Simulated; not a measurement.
**Pd: response to strain**

The parent structure is Pd in the fcc (Cu type) structure (space group Fm-3m, No. 225; a = 3.9428 Å). Axes: x, y, z lie along the cube axes.

Strains are applied to the cell and any free atomic positions relax; under biaxial strain the out-of-plane vector relaxes too.

Computed with PBE/PAW, without spin-orbit coupling.

Candidates:
(a) biaxial strain +1.86 %, plane normal [001], relaxed out of plane
(b) isotropic strain +3.16 %
(c) uniaxial strain ε_xx = −3.00 %

Notes on the quantities. energy relative to the base: free energy F.

**Question.** Order them by energy relative to the base, lowest first.

**Answer.** (a) biaxial strain +1.86 %, plane normal [001], relaxed out of plane (+3.3 meV/atom), (c) uniaxial strain ε_xx = −3.00 % (+9.1 meV/atom), (b) isotropic strain +3.16 % (+63 meV/atom)

Without a gap, meshes like the base's 20×20×20 leave anisotropic stresses uncertain by several tenths of a GPa, and small strain energies with them. Stability against distortions was not tested. The final runs are not spin-polarised. Pd lies near a magnetic instability that expansion can trigger; it was not tested.
